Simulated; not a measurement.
Consider TiTe2 in the CdI2 type structure (space group P-3m1, No. 164; layered, stacked along the Cartesian z axis).

```
CELL_PARAMETERS angstrom
      3.61775     0.00000     0.00000
     -1.80888     3.13307     0.00000
      0.00000     0.00000     6.22483
ATOMIC_POSITIONS crystal
  Ti 0.00000 0.00000 0.00000
  Te 0.33333 0.66667 0.27789
  Te 0.66667 0.33333 0.72211
```

All numbers come from Kohn–Sham DFT with the PBEsol-D3(BJ) functional, run with PAW and 420 eV plane waves, no spin-orbit coupling.

Before the change:

- Shortest interatomic distance = 271.2 pm

One thing is altered: the layers are restacked (two layers a cell, second turned by 180° and shifted by a/√3 one way, start P6_3mc; a/√3 is a third of the long diagonal of a hexagonal layer's cell, and shifts in brackets are in units of the in-plane vectors) and relaxed.

Starting cell:

```
CELL_PARAMETERS angstrom
     -1.80888    -3.13307     0.00000
     -1.80888     3.13307     0.00000
      0.00000     0.00000   -12.44966
ATOMIC_POSITIONS crystal
  Te 0.66667 0.33333 0.00000
  Ti 0.00000 0.00000 0.86106
  Te 0.33333 0.66667 0.72211
  Te 0.66667 0.33333 0.50000
  Ti 0.33333 0.66667 0.36106
  Te 0.00000 0.00000 0.22211
```

Question: What does the calculation give for the shortest interatomic distance and energy relative to the base after the change?

Answer: The shortest interatomic distance falls by 0.3 pm, from 271.2 pm to 270.9 pm; the energy increases by 0.02 eV/atom.

Whether these cells are dynamically stable was not tested. The final runs are not spin-polarised.
